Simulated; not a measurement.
## diamond: the defect C vacancy + N on the C site + N on the C site + N on the C site + H interstitial

Computed with PBE, PAW (plane waves to 420 eV). Cell: 216 sites, 3×3×3; final energies on a 2×2×2 shifted mesh. Site at the start: a built cluster, 2.5 Å across. Charged cells carry a point-charge image correction with potential alignment at far atoms. Dielectric constants: PBE linear response of the host. Host gap at this level: 4.13 eV. Finite-size and sampling errors can reach tenths of an eV here. PBE underestimates the host's gap, which shifts levels and can delocalise carriers. Spin–orbit coupling is left out. Each state is the lowest found from its start.

Formation energies E_f are given with the Fermi level at the valence-band maximum. Chemical conditions: impurity bounded by its compound with the host (Δμ(C) = 0.14 eV, Δμ(N) = 0.00 eV, Δμ(H) = -0.35 eV, bounded by CH4 molecule; N taken from its element, since no compound that bounds it was computed at this level; only phases computed here count, gases as isolated molecules at 0 K). Reference phases: C: graphite, H: H2 molecule in a box, N: N2 molecule in a box.

```json
[
 {"charge": "+1*", "moment (μB)": "1.0", "point group": "–", "largest move off a lattice site (Å)": "0.14", "image correction with alignment (eV)": "–", "E_f, impurity bounded by its compound with the host (eV)": "–"},
 {"charge": "0", "moment (μB)": "not spin-polarised", "point group": "C3v", "largest move off a lattice site (Å)": "0.13", "image correction with alignment (eV)": "0.00", "E_f, impurity bounded by its compound with the host (eV)": "3.88"},
 {"charge": "−1*", "moment (μB)": "quenched", "point group": "–", "largest move off a lattice site (Å)": "0.13", "image correction with alignment (eV)": "–", "E_f, impurity bounded by its compound with the host (eV)": "–"}
]
```

* At this level the carrier isn't localised at the defect: at charge +1 holes occupy the valence band; at charge −1 electrons occupy the conduction band. Such a state is shallow or no state of the defect, and this cell gives it no level.

Point groups are those of the whole cell at tolerances of 0.03 and 0.1 Å ("near" where only the looser one holds); none is given for unsettled states.

Starting moments that weren't kept: charge −1 began with 1 μB and ended with 0.0.
